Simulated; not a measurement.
Input:

```
Al2Cu
1.0
   -3.04368     2.96195     2.45362
    3.06196    -2.95342     2.46574
    3.10124     3.01098    -2.44301
Al Cu
4 2
Cartesian
  1.02248   3.92248   0.01700
  1.02875   2.05976   2.46967
  2.09078   0.95975   0.00667
  2.09704  -0.90297   2.45934
  0.00367   0.00461   1.22999
  0.01461   0.00392   3.68936
```

No spin polarisation.

The values are results of PBE, PAW, 420 eV (no SOC), not measurements. Γ-centred 12×12×12 mesh, Fermi–Dirac width 0.05 eV.

Question: Predict the band gap, pressure and space group.

Answer: The band gap is zero and the pressure is -1.1 GPa. The space group is P-1 (No. 2), since this is the tetragonal I4/mcm crystal under a general strain. The strained cell was held fixed while the atoms relaxed, and the negative pressure means that it is stretched.

Each relaxation kept the symmetry of its starting cell; stability was not tested. No spin polarisation for Al2Cu.
